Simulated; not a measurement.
Base system: InAs in the zinc blende structure (space group F-43m, No. 216; a = 6.1863 Å). Axes: x, y, z lie along the cube axes.

Structures relaxed with PBE, spin-orbit coupling left out.

Base:

Simulated powder pattern, Cu Kα, λ = 1.54184 Å (kinematic, ideal powder, no thermal factors, no anomalous dispersion; the 14 strongest lines at most, above 2 %, up to 2θ = 90°):

| 2θ (°) | I/Imax (%) | hkl |
|---|---|---|
| 24.93 | 100 | (111) |
| 28.86 | 4.1 | (200) |
| 41.28 | 75 | (220) |
| 48.83 | 47 | (311) |
| 59.80 | 12 | (400) |
| 65.80 | 19 | (331) |
| 75.25 | 24 | (422) |
| 80.71 | 14 | (511) |
| 89.65 | 8.0 | (440) |

Perturbation: biaxial strain −2.08 %, plane normal [111], relaxed out of plane (Cartesian); in-plane vectors clamped, the third vector and the atoms free.

After the change:

Simulated powder pattern, Cu Kα, λ = 1.54184 Å (kinematic, ideal powder, no thermal factors, no anomalous dispersion; the 14 strongest lines at most, above 2 %, up to 2θ = 90°):

| 2θ (°) | d (Å) | I/Imax (%) | hkl |
|---|---|---|---|
| 24.62 | 3.616 | 33 | (1 -1 1) |
| 25.38 | 3.510 | 100 | (111) |
| 41.24 | 2.189 | 51 | (202) |
| 42.19 | 2.142 | 48 | (220) |
| 48.62 | 1.873 | 18 | (3 -1 1) |
| 49.46 | 1.843 | 29 | (311) |
| 49.88 | 1.828 | 15 | (131) |
| 60.47 | 1.531 | 16 | (400) |
| 66.30 | 1.410 | 6.9 | (313) |
| 67.34 | 1.391 | 12 | (331) |
| 74.51 | 1.273 | 8.5 | (4 -2 2) |
| 76.49 | 1.245 | 16 | (422) |
| 77.14 | 1.237 | 7.8 | (242) |
| 81.79 | 1.178 | 7.6 | (511) |

The indices refer to the base's conventional cell; one index is shown for lines that coincide. The space group is now R3m (No. 160).

No phonon test of stability was made. The final runs are not spin-polarised.
